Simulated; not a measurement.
rock salt SrO, (110) cell, on its own PBE lattice.

```
CELL_PARAMETERS angstrom
      3.67359     0.00000     0.00000
      0.00000     5.19525     0.00000
      0.00000     0.00000     3.67359
ATOMIC_POSITIONS crystal
  Sr 0.00000 0.00000 0.00000
  O  0.00000 0.50000 0.00000
  Sr 0.50000 0.50000 0.50000
  O  0.50000 0.00000 0.50000
```

Levels used, each named beside its values: PBE (plane waves to 420 eV, PAW); r2SCAN (plane waves to 500 eV, PAW); PBE with spin-orbit coupling (plane waves to 420 eV, PAW); HSE06 (plane waves to 420 eV, PAW); HSE06 with spin-orbit coupling (plane waves to 420 eV, PAW). Geometries and values that name no level are of the first. Values not marked SOC have no spin–orbit coupling; PBE gaps are too small against experiment. Its k-point mesh 9×6×9, Fermi–Dirac width 0.01 eV. HSE06 ran on meshes of its own (6×4×6, 5×3×5); its edges and gaps are taken over the mesh and over extra points off it, mostly where PBE has its edges.

All levels ran on one geometry.

| level | mesh | gap (eV) | valence edge over the mean potential (eV) | conduction edge (eV) |
|---|---|---|---|---|
| PBE | 9×6×9 | 3.33 | 5.44 | 8.76 |
| r2SCAN | 9×6×9 | 3.81 | 5.11 | 8.91 |
| HSE06 | 6×4×6 | 4.80 | 4.37 | 9.17 |
| PBE+SOC | 9×6×9 | 3.31 | 5.46 | 8.76 |
| HSE06+SOC | 5×3×5 | 4.77 | 4.40 | 9.17 |
